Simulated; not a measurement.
## Pressure series in PbI2

Consider PbI2 in the CdI2 type structure (space group P-3m1, No. 164).

```
PbI2
1.0
    4.55901     0.00000     0.00000
   -2.27951     3.94822     0.00000
    0.00000     0.00000     6.97266
Pb I
1 2
Direct
  0.00000   0.00000   0.00000
  0.33333   0.66667   0.27094
  0.66667   0.33333   0.72906
```

Cell and atoms are relaxed at each pressure.

Computed with PBE-D3(BJ) (PAW; 420 eV plane waves; no SOC).

```tsv
variant	band gap	volume per atom
base	2.18 eV	41.84 Å³
pressure 0.9 GPa	2.08 eV	39.66 Å³
pressure 2.1 GPa	1.98 eV	37.68 Å³
pressure 4.5 GPa	1.86 eV	34.96 Å³
pressure 9 GPa	0.81 eV	31.66 Å³
pressure 15 GPa	zero	28.76 Å³
pressure 22.5 GPa	zero	25.92 Å³
pressure 30 GPa	zero	24.10 Å³
```

A case with no gap was solved on a k-mesh chosen for an insulator, which is coarse for it. From pressure 22.5 GPa on, the axis ratios lie over 15 % from the base's, so the cell there is far from its starting form. With I and Pb present, leaving out spin-orbit coupling can change the band edges. Load acts through the strain it causes; cell and atoms are relaxed under it. Whether these cells are dynamically stable was not tested. Competing high-pressure phases were not computed. All final runs are without spin polarisation. A zero or small gap of PbI2 under pressure 15 GPa can be the functional's error rather than a property of the material.
